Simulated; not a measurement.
This concerns the strain energy of C, cell A over cell B. The value is E(A) − E(B), in meV per atom.

A: C (diamond, Fd-3m), 2 atoms in the cell, k-point mesh 18×18×18 on the run's own vectors.
```
CELL_PARAMETERS angstrom
      2.52551     0.00000     0.00000
      0.00000     2.52551     0.00000
     -1.26275    -1.26275     1.78582
ATOMIC_POSITIONS crystal
  C  0.00000 0.00000 0.00000
  C  0.25000 0.75000 0.50000
```

B: C (diamond, Fd-3m), 8 atoms in the cell, strained: lattice held at the given values, k-point mesh 8×8×8 on the run's own vectors.
```xyz
8
Lattice="3.5670 0.0000 0.0000 0.0000 3.5670 0.0000 0.0000 0.0000 3.5670" Properties=species:S:1:pos:R:3 pbc="T T T"
C      0.0000     0.0000     0.0000
C      0.8918     0.8918     0.8918
C      0.0000     1.7835     1.7835
C      0.8918     2.6753     2.6753
C      1.7835     0.0000     1.7835
C      2.6753     0.8918     2.6753
C      1.7835     1.7835     0.0000
C      2.6753     2.6753     0.8918
```

Plane-wave PAW calculations with the program, its default PAW set, cutoff 420 eV, 500 eV for r2SCAN. The structures are at rest with PBE, within the held lattices; other levels are single points on them. HSE06 runs on coarser k-point meshes, mended by the PBE difference between the two meshes. Neutral cells; Fermi-Dirac smearing of at most 0.05 eV in the solids, energies taken to zero width. The lattices are those relaxed with PBE or held as stated, so at other levels the solids can be strained, which adds to the spread. A dispersion term (D3(BJ), or D4 for r2SCAN) was computed beside these levels and is taken off wherever the name lacks it. Nuclei at rest; no vibrational terms. The structures are the rest points that the relaxations reached, not proven lowest.

**Question.** Give the value at the level HSE06.

**Answer.** 1 meV/atom for A less B, too close to call.

**Question.** How does the value move with the functional?

**Answer.** 
```json
[
 {"Method": "PBE", "value (meV/atom)": "0", "less HSE06": "-1"},
 {"Method": "r2SCAN", "value (meV/atom)": "0", "less HSE06": "-1"}
]
```

The levels shown span only 1 meV/atom, too little to tell them apart.
